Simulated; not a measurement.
```xyz
6
Lattice="-1.8509 1.8994 4.8314 1.9479 -1.8994 4.8693 1.8509 1.8994 -4.8314" Properties=species:S:1:pos:R:3 pbc="T T T"
Ti     0.0468     1.8994     2.4252
Ti    -0.0225     0.0000     0.0000
O     -0.0244     1.8994     0.4228
O      0.0898     0.0000     7.6987
O      0.0487     0.0000     2.0024
O      0.0315     1.8994     4.4272
```

No spin polarisation.

The values are results of PBE, PAW, 420 eV (spin-orbit coupling left out), not measurements. k-mesh 12×12×12 (Γ-centred); smearing 0.05 eV (Fermi–Dirac).

**Question.** Estimate the gap character.

**Answer.** Indirect, L₂–Γ (13 % along) → Γ.

**Question.** Predict the band gap.

**Answer.** 2.13 eV.

**Question.** What is the computed smallest direct gap?

**Answer.** 2.43 eV.

**Question.** Predict the pressure (mean of the normal stresses, compression positive).

**Answer.** -0.03 GPa.

The cells carry an imposed strain or load. No phonon test of stability was made. The final runs are not spin-polarised. The cell was made from TiO₂ in the anatase structure (space group I4_1/amd, No. 141) by this change: tensor shear ε_xz = +1.00 %.
